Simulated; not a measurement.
# CuI under load (space group P4/nmm): band-edge transport data

Here is the system:

```yaml
crystal:
  lattice:
    - [3.83022, 0.00000, 0.00000]
    - [0.00000, 3.83022, 0.00000]
    - [0.00000, 0.00000, 5.68735]
  atoms:
    - { symbol: Cu, position: [0.50000, 0.50000, 0.00000] }
    - { symbol: Cu, position: [0.00000, 0.00000, 0.00000] }
    - { symbol: I, position: [0.50000, 0.00000, 0.30020] }
    - { symbol: I, position: [0.00000, 0.50000, 0.69980] }
```

Method: PBEsol+D3BJ with spin-orbit coupling, rigid bands (plane waves, PAW). Condition of this run: hydrostatic pressure 5 GPa (the target of the relaxation). Geometry: cell and atoms relaxed with PBEsol+d3bj, then loaded as said.

| Item | Result |
|---|---|
| band gap | 1.20 eV |
| electron conductivity mass (300 K, dilute) | 0.162 (x), 0.162 (y), 0.30 (z) mₑ |
| hole conductivity mass (300 K, dilute) | 0.25 (x), 0.25 (y), 0.41 (z) mₑ |
| effective density of states N_c (300 K) | 2.1e18 cm⁻³ |
| effective density of states N_v (300 K) | 3.7e18 cm⁻³ |
| density-of-states mass, electrons | 0.192 mₑ |
| density-of-states mass, holes | 0.28 mₑ |
| Seebeck coefficient, n-type 1e19 cm⁻³, 300 K | -140 μV/K |
| Seebeck coefficient, p-type 1e19 cm⁻³, 300 K | 148 μV/K |

Rigid bands; masses and Seebeck coefficients take one relaxation time τ for all states and one kind of carrier; polarons and phonon drag are left out. Geometry: cell and atoms relaxed with PBEsol+D3(BJ).

PBEsol with a dispersion correction tends to overbind, so the cell can come out too small, which can widen or narrow a gap, depending on the material. Apart from that, PBEsol itself usually gives gaps well below measured ones.
